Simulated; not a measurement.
A computed series for NaCl: response to strain

Consider NaCl in the rock salt structure (space group Fm-3m, No. 225).

```xyz
2
Lattice="0.0000 2.8478 2.8478 2.8478 0.0000 2.8478 2.8478 2.8478 0.0000" Properties=species:S:1:pos:R:3 pbc="T T T"
Na     0.0000     0.0000     0.0000
Cl     2.8478     2.8478     2.8478
```

Cartesian axes are those of the cell as printed.

Strains are applied to the cell and any free atomic positions relax.

Method: PBE (PAW; 420 eV plane waves; scalar-relativistic without spin-orbit coupling).

Notes on the quantities. energy relative to the base: free energy F; pressure: mean of the normal stresses, compression positive.

```
change                       band gap  energy relative to the base  pressure
---------------------------  --------  ---------------------------  --------
base                          5.00 eV                   0 meV/atom  0.00 GPa
tensor shear ε_xy = +0.86 %         …                +0.3 meV/atom  0.01 GPa
tensor shear ε_xy = +1.71 %   4.93 eV                +1.0 meV/atom  0.01 GPa
tensor shear ε_xy = +1.14 %   4.95 eV                +0.5 meV/atom  0.01 GPa
tensor shear ε_xy = +0.57 %   4.98 eV                +0.1 meV/atom  0.00 GPa
tensor shear ε_xy = +2.00 %   4.92 eV                +1.4 meV/atom  0.01 GPa
tensor shear ε_xy = +0.29 %   4.99 eV                 0.0 meV/atom  0.00 GPa
tensor shear ε_xy = +1.43 %   4.94 eV                +0.7 meV/atom  0.01 GPa
```

What belongs in the blanks?


- tensor shear ε_xy = +0.86 %, band gap: 4.96 eV

Stability against distortions was not tested.
